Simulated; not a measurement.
A zone-centre phonon calculation of Ba2CuClO2 (R-3m, 6 atoms in the cell) with the program.

Computed with LDA (PW92), default PAW files made with PBE (plane waves).

```xyz
6
Lattice="2.1543 1.2438 9.5605 -2.1543 1.2438 9.5605 0.0000 -2.4876 9.5605" Properties=species:S:1:pos:R:3 pbc="T T T"
Ba     0.0000     0.0000     7.3100
Ba     0.0000     0.0000    21.3714
Cu     0.0000     0.0000    14.3407
Cl     0.0000     0.0000     0.0000
O      0.0000     0.0000    12.5333
O      0.0000     0.0000    16.1482
```

Reference input (self-consistent single point, DFT, LDA (PW92), plane waves, default PAW files made with PBE): basis.ecutwfc = 30.9 Ry; kpoints.mp_grid.grid = 7 7 7; hamiltonian.xc = lda; hamiltonian.pseudopotentials = {kind: paw} (the program's default PAW files); scf.occupations.method = fixed. This run's input differs from it in these lines:

Input:
```diff
@@ -14,3 +14,3 @@
 basis:
-  ecutwfc: 30.9 Ry
+  ecutwfc: 15.4 Ry
 kpoints:
@@ -25,6 +25,6 @@
     method: fixed
-output:
-  forces: true
-  eigenvalues: true
-  stress: true
+phonons:
+  method: dfpt
+  dielectric: true
+  rigid_motions: translations
```

Output (repeated stretches shortened):

```
SCF iter   1: F=—  HF=-20257.852302 eV  |F-HF|=—  |Δ(HF+E_count)|=         —  Δρ=9.31e-2  dr2=7.28e0  ethr=1.77e-3  ⟨swp⟩=5.0  Hψ=12541  notcnv=0  defer=351
all-band conjugate gradients solve this SCF's bands
preconditioner: auto → Resta (q_TF=auto, 2.319 Å⁻¹)
SCF iter   2: F=—  HF=-20255.333406 eV  |F-HF|=—  |Δ(HF+E_count)|=    2.52e0  Δρ=6.99e-2  dr2=5.28e0  ethr=1.77e-3  ⟨swp⟩=3.2  Hψ=9207  notcnv=0  defer=364
   [... lines left out ...]
SCF iter  10: F=—  HF=-20254.376559 eV  |F-HF|=—  |Δ(HF+E_count)|=   1.66e-8  Δρ=3.11e-6  dr2=1.42e-8  ethr=3.13e-10  ⟨swp⟩=2.0  Hψ=4736  notcnv=0  defer=133
SCF iter  11: F=—  HF=-20254.376559 eV  |F-HF|=—  |Δ(HF+E_count)|=   2.15e-9  Δρ=7.03e-7  dr2=8.44e-10  ethr=2.45e-11  ⟨swp⟩=2.3  Hψ=5396  notcnv=0  defer=133
SCF iter  12: F=—  HF=-20254.376559 eV  |F-HF|=—  |Δ(HF+E_count)|=  8.00e-11  Δρ=3.47e-7  dr2=1.32e-10  ethr=1.00e-12  ⟨swp⟩=12.4  Hψ=20746  notcnv=0
SCF iter  13: F=-20254.376559 eV  HF=-20254.376559 eV  |F-HF|=1.46e-11  |Δ(HF+E_count)|=  1.46e-11  Δρ=5.40e-8  dr2=4.19e-12  ethr=1.00e-12  ⟨swp⟩=5.0  Hψ=14000  notcnv=0
SCF 1 converged in 13 iterations: F = -20254.376559 eV  dr2 = 4.19e-12
DFPT response loops at Γ: preconditioner auto → Resta (q_TF=auto, 2.319 Å⁻¹)  ε∞=5.0 (no band partly filled) …
── the response to a field inside a basis, on 8×8×8 k-points: an SCF that follows is theirs, and a resumed run solves both again ──
Crystal: 6 atoms, lattice volume = 153.708 Å³
Bands: 30, of which v1, the nominal top of the filled ones, is band 29 counted from 1 (28 counted from 0)
k-points: 60 of 512
Initial density: handed on by an earlier stage of this run
Initial wavefunctions: pseudopotential atomic-orbital guess (no wavefunctions were taken with the density)
Eigensolver: Dense (60 Hₖ)
   [... lines left out ...]
Free energy (F): -20254.376559 eV
Fermi energy:    5.436988 eV
   [... lines left out ...]
         -4.57      2             0.0000
         80.26      1             2.3486
         85.48      1             0.0093
   [... 10 lines left out ...]
  optical modes at Γ + LO–TO along q̂ = [0.0000, 0.0000, 1.0000]:
      ω (cm⁻¹)  modes    IR ((D/Å)²/amu)
         -4.57      2             0.0000
         80.26      2             4.6973
         88.25      2             2.0705
   [... 7 lines left out ...]
```

The run's two self-consistent cycles took 24 iterations together, 13 of them in the first.

Summary of the result:
* **Free energy E − TS (on the zero of these files)**: -20254.3766 eV
* **Top of the valence band (on the code's own zero)**: 5.44 eV
* **Gap on the k-point mesh**: 2.42 eV
* **Zone-centre frequencies (cm⁻¹; negative means imaginary)**: -5, -5, 0, 0, 0, 80, 80, 88, 88, 102, 116, 149, 169, 169, 219, 219, 634, 678
* **ε∞ at this k-point mesh, which may be far from converged in small-gap cells (xx, yy, zz)**: 3.70, 3.70, 3.40
* **Born charges at this mesh (mean of the diagonal, e)**: Ba 2.65, Ba 2.65, Cu 0.01, Cl -1.36, O -1.97, O -1.97

The starting cell comes from a database of computed structures (which also holds hypothetical and non-ambient phases and stackings), without a prior relaxation at this level. Its lattice was rescaled by up to half a per cent. The cutoff is half the reference input's, and the results are far from converged with it: at 30.9 Ry the same cell has a free energy of -20277.21 eV and a gap of 2.17 eV. The frequencies, the soft pair at -5 cm⁻¹ included, and the Born charges show what so low a cutoff gives, and aren't reliable values for the material. The frequencies listed for the zone centre hold no LO-TO term.

Cost on one core of a shared machine: roughly 20 min.
